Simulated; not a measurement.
# F on the 1x1 (0001) surface of TiB2 (cut with top plane 2 B), one in a 2x2 cell, started at the site 'top B'

Level of theory: r2SCAN, at the PBE geometry (plane waves to 500 eV, PAW).

Slab: 45 atoms, 9.5 Å thick at the start under the adsorbate (thin: gaps and levels are the slab's own); k 5x5x1, smearing 0.1 eV, dipole-corrected; single point; on the structure that PBE left under its start's symmetry; no spin, no spin-orbit, no U, no dispersion correction. At the end it is bonded to B. In PBE it is, or lies within 0.03 eV of, the lowest of the starts that converged; the order may differ at this level.

```
Property                                                                                                               Result
--------------------------------------------------------------------------------------  -------------------------------------
adsorption energy against ½ F2(g) at the same level                                                                  -3.43 eV
work function of the top face                                                                                         6.55 eV
change of the work function                                                                                           0.37 eV
change of the step from the bottom to the top vacuum level, against the clean slab                                    0.37 eV
height of the binding atom over the mean of the host atoms within 0.3 Å of the top one                                1.629 Å
nearest host atoms of the binding atom                                                  B at 1.40 Å, B at 2.51 Å, B at 2.51 Å
cost                                                                                              very roughly 3 core-minutes
```

A negative adsorption energy means that the adsorbate is more stable on the surface than in its reference.
